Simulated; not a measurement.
Sn on the 1x1 (0001) surface of hcp Zr, one in a 3x3 cell, energies for each (81.4 Å²). Energies are against an atom of beta tin, without zero-point or thermal terms; each row is named by its start. No converged result for: 1 more start.

These are PBE (plane waves to 420 eV, PAW) values and carry that method's errors.

Model: 37-atom slab, 7.6 Å thick at the start under the adsorbate (thin: gaps and levels are the slab's own), 4x4x1 mesh, Fermi-Dirac 0.1 eV, dipole correction, 18 atoms held, the rest relaxed; each run with such symmetry as its start has; spin where the adsorbate may keep a moment, no spin-orbit, no U, no dispersion correction.

A negative adsorption energy means that the adsorbate is more stable on the surface than in its reference. Heights count from the host atoms within 0.3 Å of the top one.

```tsv
starting site	E_ads (eV)	height (Å)	nearest host atom (Å)	bonded to	Δ work function (eV)	lateral drift (Å)	moment (μB)
top Zr	-0.65	2.32	Zr 2.76	Zr	0.03	0.0	0.0
hollow Zr-Zr-Zr	-0.72	2.24	Zr 2.98	3 Zr	0.20	0.0	–
```
